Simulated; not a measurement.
Take MgS in the rock salt structure (space group Fm-3m, No. 225; a = 5.230 Å) as the base. Axes: x, y, z lie along the cube axes.

Computed with plane-wave PAW DFT at the PBE level (unnamed code 420 eV), spin-orbit coupling left out.

Before the change:

| Property | Value |
|---|---|
| Band gap | 2.76 eV |
| Pressure | 0.00 GPa |

The change: strain tensor (xx, yy, zz, yz, xz, xy) = (−1.39, −0.95, −2.86, +0.21, +0.07, −1.90) %; the atoms relax in the strained cell.

Problem. What happens to the energy relative to the base, band gap and pressure?

Solution. The energy increases by 18 meV/atom; the band gap shrinks by 0.22 eV, from 2.76 eV to 2.54 eV; the pressure (mean of the normal stresses, compression positive) goes from zero to 4.42 GPa.

Stability against distortions was not tested.
